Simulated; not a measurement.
Consider NaI in the rock salt structure (space group Fm-3m, No. 225; a = 6.528 Å). Axes: x, y, z lie along the cube axes.

Perturbation: biaxial strain −0.50 %, plane normal [001], relaxed out of plane (Cartesian); in-plane vectors clamped, the third vector and the atoms free.

Method: PBE (PAW; 420 eV plane waves; no spin-orbit coupling).

Question: Give the band edges at the high-symmetry points of the new zone, measured from its valence-band maximum.

Answer: 
| point | valence edge (eV) | conduction edge (eV) |
|---|---|---|
| Γ | 0.00 | 3.59 |
| X | -0.72 | 4.48 |
| P | -0.89 | 5.76 |
| N | -0.27 | 5.09 |
| M | -0.71 | 4.49 |
| S | -0.57 | 5.23 |
| S₀ | -0.57 | 5.23 |
| R | -0.91 | 5.79 |
| G | -0.91 | 5.79 |

The gap is 3.59 eV, direct at Γ.

Spin-orbit coupling, missing from the scalar runs, can matter with I. Stability against distortions was not tested. Labels are those of the standard path for the cell's own space group.
